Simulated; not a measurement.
Start of a relaxation of rutile IrO2 (1 1 0) on 3C silicon carbide (0 0 1) (film strained to the substrate, started from cuts of the bulks and a machine-learned relaxation; slabs C10Si12 and Ir6O12, which can lie off the formulas), prepared with a machine-learned potential:

```
CELL_PARAMETERS angstrom
      6.19426     0.00000     0.14534
      0.00000     3.09713    -0.08635
     -0.98430    -1.16808    22.53962
ATOMIC_POSITIONS crystal
  C  0.53925 0.54260 0.07601
  C  0.02440 0.53890 0.07830
  C  0.54437 0.64351 0.27231
  C  0.04733 0.64365 0.27299
  C  0.29005 0.09021 0.17407
  C  0.78778 0.09284 0.17579
  C  0.56047 0.75525 0.47071
  C  0.06071 0.75214 0.46426
  C  0.30558 0.19844 0.37064
  C  0.79965 0.19755 0.36898
  Si 0.53944 0.07029 0.12754
  Si 0.03177 0.06634 0.12867
  Si 0.78227 0.53213 0.02605
  Si 0.27765 0.48932 0.03785
  Si 0.54697 0.17106 0.32080
  Si 0.05122 0.17153 0.32189
  Si 0.79262 0.62034 0.22500
  Si 0.29199 0.61826 0.22366
  Si 0.62492 0.28192 0.51745
  Si 0.01827 0.27782 0.50909
  Si 0.79901 0.72476 0.41621
  Si 0.31263 0.72634 0.41905
  Ir 0.66935 0.34170 0.62368
  Ir 0.17249 0.84293 0.62529
  O  0.14678 0.37438 0.68031
  O  0.86246 0.83356 0.60874
  O  0.48323 0.85057 0.63937
  O  0.20112 0.30904 0.56553
  Ir 0.21751 0.42123 0.76751
  Ir 0.71757 0.92282 0.77041
  O  0.69616 0.45462 0.82686
  O  0.40805 0.91324 0.75295
  O  0.02909 0.93044 0.78389
  O  0.74181 0.39103 0.71386
  Ir 0.76565 0.50226 0.91881
  Ir 0.26595 0.00292 0.90923
  O  0.24136 0.53781 0.96679
  O  0.95090 0.99361 0.90046
  O  0.57209 0.00909 0.93270
  O  0.28964 0.46992 0.85462
```

Level of theory: PBE (plane waves to 420 eV, PAW). No spin–orbit coupling; the runs are not spin-polarised. Its k-point mesh 4×8×1, Fermi–Dirac width 0.05 eV.

Held fixed: cell quantities a, b, gamma; free forces relaxed under 0.04 eV/Å.

Task: What does it relax into, and how much energy is released?

Result: The energy falls by 1.237 eV, and the end has space group P1.

```
CELL_PARAMETERS angstrom
      6.19576    -0.00242     0.04926
     -0.00026     3.09754    -0.06989
     -1.33947    -1.04151    22.78641
ATOMIC_POSITIONS crystal
  C  0.53058 0.56171 0.07960
  C  0.01062 0.56160 0.07967
  C  0.55494 0.65780 0.27157
  C  0.05859 0.65814 0.27222
  C  0.28820 0.10920 0.17455
  C  0.78918 0.11038 0.17688
  C  0.59263 0.75541 0.46651
  C  0.09233 0.75325 0.46180
  C  0.32746 0.20671 0.36904
  C  0.82241 0.20563 0.36695
  Si 0.53441 0.08598 0.12796
  Si 0.02502 0.08579 0.12793
  Si 0.76104 0.53574 0.02748
  Si 0.26315 0.54229 0.04067
  Si 0.56317 0.18200 0.31984
  Si 0.06866 0.18250 0.32079
  Si 0.79829 0.63451 0.22501
  Si 0.29736 0.63375 0.22353
  Si 0.66362 0.27879 0.51300
  Si 0.03895 0.27444 0.50414
  Si 0.82799 0.72969 0.41494
  Si 0.33783 0.73136 0.41810
  Ir 0.66872 0.33165 0.61862
  Ir 0.17397 0.83576 0.62682
  O  0.17596 0.36317 0.68149
  O  0.86446 0.83270 0.62029
  O  0.47889 0.83415 0.62397
  O  0.18568 0.30641 0.56824
  Ir 0.20504 0.40668 0.76880
  Ir 0.70597 0.90832 0.77203
  O  0.71533 0.43606 0.82740
  O  0.39849 0.90685 0.76878
  O  0.01251 0.90767 0.77112
  O  0.69791 0.38072 0.71699
  Ir 0.73954 0.48392 0.92324
  Ir 0.23727 0.97714 0.90970
  O  0.24726 0.50669 0.96861
  O  0.93146 0.98081 0.91661
  O  0.54531 0.98096 0.91773
  O  0.22941 0.45006 0.85570
```
